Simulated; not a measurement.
Consider PbTiO3 in the cubic perovskite structure (space group Pm-3m, No. 221; a = 3.936 Å). Axes: x, y, z lie along the cube axes.

The values are results of r2SCAN (PAW; 500 eV plane waves; no spin-orbit coupling), earlier PAW set, not measurements.

Before the change:

```
Property                Result
-------------------  ---------
Valley order         Γ 1.93 eV
Smallest direct gap    1.93 eV
```

It is then changed as follows: tensile biaxial strain of 3.87 % in the plane normal to [110], as in epitaxy on a mismatched substrate; the out-of-plane cell vector and the atoms relax.

Q: What happens to the valley order, energy relative to the base and smallest direct gap?

A: The valley order (the lowest conduction-band minima on the path, energy above the VBM, named in the base's zone) changes from Γ 1.93 eV to X along [001] 1.77 eV; Γ 1.81 eV; X along [100] 1.85 eV; the energy grows by 38 meV/atom; the smallest direct gap falls by 0.088 eV to 1.85 eV.

Spin-orbit coupling, missing from the scalar runs, can matter with Pb. Whether these cells are dynamically stable was not tested. The final runs are not spin-polarised. Many cubic perovskites are stable only at high temperature; tilts and polar distortions were not tested. This is not the structure that PbTiO3 has at room temperature and ambient pressure.
